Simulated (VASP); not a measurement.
## GaP: energy against the displacement of an atom

GaP (zinc blende, F-43m, 20.045 Å³/atom and stress up to 0.18 GPa in the relaxed cell, cube axes along x, y and z) under a displacement u of the P atom at (1.358, 1.358, 1.358) Å, one of 2 in the cell, and of all its periodic images, along (1, 1, 1). PBEsol in VASP (plane waves, PAW), 480 eV, 10×10×10 Γ-centred mesh, Gaussian smearing 0.05 eV; the cell and the other atoms are held.

Here u stands for displacement and y for E less E0.

| displacement (Å) | E less E0 (meV/cell) |
|---|---|
| -0.070 | 26.7 |
| -0.040 | 8.4 |
| -0.020 | 2.1 |
| 0.000 | 0.0 |
| 0.020 | 2.0 |
| 0.040 | 7.7 |
| 0.070 | 22.6 |
| 0.180 | ? |

The 7 complete rows are fitted with a parabola, y against u. Least squares gives y = 0.02 - 22.97·u + 5026.1·u². Residuals (row less fit): 0.44, -0.58, -0.39, -0.02, 0.43, 0.56, -0.44; standard error 0.59 (degrees of freedom: 4). Twice the quadratic coefficient is the force constant of this zone-centre displacement, 10.1 ± 0.2 eV/Å².

Question: Predict the withheld y at u = 0.180 from the fit, and compare with the calculation.

Answer: y = 0.02 - 22.97 × 0.18 + 5026.1 × 0.18² = 158.73 meV/cell. The calculation gives 130.2 meV/cell, 28.53 meV/cell below the prediction (21.9 % of the range of y in the table). The row lies outside the fitted rows, so this is an extrapolation. From the scatter of the fitted rows alone, a prediction at this place has a standard error of 3.65 meV/cell, so the miss is 7.8 times that.

A polynomial of degree 3 through the 12 other runs of the series gives 128.7 there, so most of the miss is curvature that the fit leaves out. Rows are the converged runs of the series near zero and its far end, less any whose ions stayed unrelaxed beside relaxed ones; series whose fitted rows scatter by over a few per cent of the range, as at a crossing or softening among them, aren't shown in this form. Most that stay on the fit to the last digits aren't either.
